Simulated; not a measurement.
Consider a 16-atom cell of ZnGe(P,As)2 started in the chalcopyrite structure, site fractions P 0.250, As 0.750, short-range order -0.11 among the nearest mixed sites of the first mixed sublattice (0 is random, a negative value favours unlike neighbours), space group P1 at the end. Its start:

```
CELL_PARAMETERS angstrom
      5.70286     0.00000     0.00119
      0.00000     5.70172     0.00116
      0.00234     0.00228    11.25060
ATOMIC_POSITIONS crystal
  Zn 0.00824 0.00955 0.00676
  Zn 0.49175 0.50982 0.49320
  Zn 0.01666 0.49974 0.25008
  Zn 0.50049 0.99956 0.75000
  Ge 0.00780 0.98972 0.49278
  Ge 0.49202 0.48957 0.00726
  Ge 0.48307 0.00008 0.24993
  Ge 0.99887 0.49942 0.75009
  As 0.25234 0.24886 0.62170
  As 0.74863 0.74990 0.12800
  As 0.74907 0.24853 0.87839
  P  0.25002 0.75372 0.37093
  P  0.25265 0.24922 0.12910
  As 0.74976 0.75077 0.62161
  As 0.74844 0.25085 0.37190
  As 0.25021 0.75069 0.87827
```

These are PBE (plane waves to 420 eV, PAW) values and carry that method's errors. No spin–orbit coupling; PBE gaps are too small against experiment. Its k-point mesh 4×4×2, Fermi–Dirac width 0.01 eV.

Question: Predict the alloy's volume, bond lengths and gap.

Answer: 
* **volume per atom**: 22.66 Å³
* **As–Zn bonds (within 1.22 times the sum of covalent radii)**: 2.476 Å on average, from 2.461 to 2.494 (12)
* **As–Ge bonds (within 1.22 times the sum of covalent radii)**: 2.469 Å on average, from 2.461 to 2.475 (12)
* **P–Zn bonds (within 1.22 times the sum of covalent radii)**: 2.394 Å on average, from 2.388 to 2.402 (4)
* **Ge–P bonds (within 1.22 times the sum of covalent radii)**: 2.385 Å on average, from 2.382 to 2.386 (4)
* **PBE gap over the mesh and listed points off it**: 0.23 eV
